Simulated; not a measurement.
Starting structure for a constructed model of the (110) surface of bcc V, a layer of In in place of the second plane (bottom of the slab: a bare face, its two planes held).

```xyz
6
Lattice="2.5956 0.0000 0.0000 -0.8652 2.4472 0.0000 0.0000 0.0000 26.5000" Properties=species:S:1:pos:R:3 pbc="T T T"
V      0.8652     1.2236     8.0177
V      0.0000     0.0000    10.1370
V      0.8652     1.2236    12.2563
V      0.0000     0.0000    14.3757
In     0.8652     1.2236    16.4290
V      0.0000     0.0000    18.4823
```

Method: PBE (plane waves to 420 eV, PAW).

Model: 6-atom slab, 10.5 Å thick at the start (thin: gaps and levels are the slab's own), 15x15x1 mesh, Fermi-Dirac 0.1 eV, dipole correction, 2 atoms held, the rest relaxed; held to the start's symmetry, so lower structures may exist; no spin, no spin-orbit, no U. Held atoms (counted from 1): 1, 2.

Problem. Which atoms move most when this structure relaxes, how far, and what energy is gained?

Solution. the energy falls by 0.97 eV. It is one candidate, not shown to be the stable structure of the face. Moves over a fifth of the largest (Å, atoms counted from 1):

| atom | Δx | Δy | Δz |
|---|---|---|---|
| V6 | 0.00 | 0.00 | 0.74 |
| In5 | 0.00 | 0.00 | 0.36 |

Path of the relaxation:

| step | E − E_final (eV) | largest force component (eV/Å) |
|---|---|---|
| 1 | 0.965 | 3.085 |
| 2 | 0.272 | 1.166 |
| 3 | 0.074 | 0.403 |
| 4 | 0.015 | 0.117 |
| 5 | 0.000 | 0.018 |
| 6 | 0.000 | 0.018 |
